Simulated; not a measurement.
# Response to strain in WO3

Base system: WO3 (space group P4/nmm, No. 129).

```xyz
8
Lattice="5.3429 0.0000 0.0000 0.0000 5.3429 0.0000 0.0000 0.0000 4.0153" Properties=species:S:1:pos:R:3 pbc="T T T"
W      2.6714     0.0000     3.7394
W      0.0000     2.6714     0.2758
O      2.6714     0.0000     1.9879
O      0.0000     2.6714     2.0274
O      1.3357     1.3357     0.0000
O      1.3357     4.0071     0.0000
O      4.0071     4.0071     0.0000
O      4.0071     1.3357     0.0000
```

Cartesian axes are those of the cell as printed.

Strains are applied to the cell and any free atomic positions relax; under stress the whole cell relaxes.

Method: PBE (PAW; 420 eV plane waves; spin-orbit coupling left out).

Notes on the quantities. energy relative to the base: free energy F.

```json
[
 {"change": "base", "energy relative to the base": "0 meV/atom", "volume per atom": "14.33 Å³", "band gap": "0.62 eV", "space group": "P4/nmm (No. 129)"},
 {"change": "isotropic strain −2.67 %", "energy relative to the base": "+51 meV/atom", "volume per atom": "13.21 Å³", "band gap": "0.67 eV", "space group": "P4/nmm (No. 129)"},
 {"change": "isotropic strain +1.72 %", "energy relative to the base": "+18 meV/atom", "volume per atom": "15.08 Å³", "band gap": "0.57 eV", "space group": "P4/nmm (No. 129)"},
 {"change": "uniaxial strain ε_yy = −1.82 %", "energy relative to the base": "+4.9 meV/atom", "volume per atom": "14.07 Å³", "band gap": "0.63 eV", "space group": "Pmmn (No. 59)"},
 {"change": "uniaxial strain ε_zz = +1.31 %", "energy relative to the base": "+0.9 meV/atom", "volume per atom": "14.52 Å³", "band gap": "0.61 eV", "space group": "P4/nmm (No. 129)"},
 {"change": "uniaxial stress, 1 GPa tension along x", "energy relative to the base": "+0.2 meV/atom", "volume per atom": "14.34 Å³", "band gap": "0.61 eV", "space group": "Pmmn (No. 59)"},
 {"change": "uniaxial stress, 0.5 GPa tension along x", "energy relative to the base": "+0.1 meV/atom", "volume per atom": "14.33 Å³", "band gap": "0.62 eV", "space group": "Pmmn (No. 59)"}
]
```

Spin-orbit coupling, missing from the scalar runs, can matter with W. Stability under load was not tested beyond the relaxation.
